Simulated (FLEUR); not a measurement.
Converging the basis cutoff: Cd (P-3m1, 2 atoms in the cell)

```xyz
2
Lattice="1.4855 -2.5730 0.0000 1.4855 2.5730 0.0000 0.0000 0.0000 5.6031" Properties=species:S:1:pos:R:3 pbc="T T T"
Cd     1.4855     0.8577     1.4508
Cd     1.4855    -0.8577     4.2024
```

Level of theory: PBE, all-electron FLAPW (FLEUR), scalar-relativistic valence run with FLEUR.

Base settings: Kmax = 3.8 1/bohr; GmaxXC = 15.2 1/bohr; xcFunctional = pbe; jspins = 1; l_soc = F; mode = hist; fermiSmearingEnergy = 0.00367493 Htr; mesh (inpgen div1-3) = 5 5 2; inpgen gamma flag = true; Gmax = 15.2 1/bohr.

Moved along: Gmax, GmaxXC.

The second cell is the first with its lattice scaled by 0.98.

The mesh stays at the base's, so the ladder's end is converged at best in this setting alone.

Only quantities that move along the ladder and can be compared are tabulated.

These are the values that this program gave, and no reference: the default basis lacks the next d shell.

The starting cell has typed, rounded lattice constants, without a prior relaxation at this level. Its lattice was rescaled by up to half a per cent. One atom was moved a little off its site on purpose. Values depend on the basis (sphere radii, cutoffs, local orbitals), which need not be converged.

| Kmax | free energy less the last step's (meV/atom) | energy of the compressed cell less the first (meV/atom) | largest difference of a force vector from the last step's (eV/Å) |
|---|---|---|---|
| 2.25 1/bohr | 5340.91 | -74.38 | 0.226 |
| 2.4 1/bohr | 2821.98 | 127.32 | 0.033 |
| 2.55 1/bohr | 1440.43 | 169.78 | 0.071 |
| 2.69 1/bohr | 906.58 | 11.82 | 0.049 |
| 2.82 1/bohr | 500.40 | 24.92 | 0.026 |
| 2.94 1/bohr | 301.54 | 37.74 | 0.013 |
| 3.18 1/bohr | 110.25 | 48.93 | 0.003 |
| 3.4 1/bohr | 47.20 | 52.05 | 0.002 |
| 3.6 1/bohr | 22.79 | 52.21 | 0.002 |
| 3.8 1/bohr | 11.60 | 52.62 | 0.001 |
| 3.99 1/bohr | 6.44 | 52.68 | 0.000 |
| 4.16 1/bohr | 3.99 | 52.73 | 0.000 |
| 4.42 1/bohr | 2.07 | 52.59 | 0.000 |
| 4.65 1/bohr | 1.12 | 52.43 | 0.000 |
| 5.03 1/bohr | 0.00 | 52.35 | 0.000 |

State of the free energy at the end of the ladder: still drifting one way, by 2.1 meV/atom over the last two steps, so the last step is no safe reference.

Coarsest Kmax that holds the forces within 0.02 eV/Å of the last step, with all finer ones: 2.94 1/bohr; the step before is off by 0.026 eV/Å.

Coarsest Kmax that holds the energy of the compressed cell less the first within 1 meV/atom of the last step, with all finer ones: 3.4 1/bohr; the step before is off by 3.4 meV/atom.
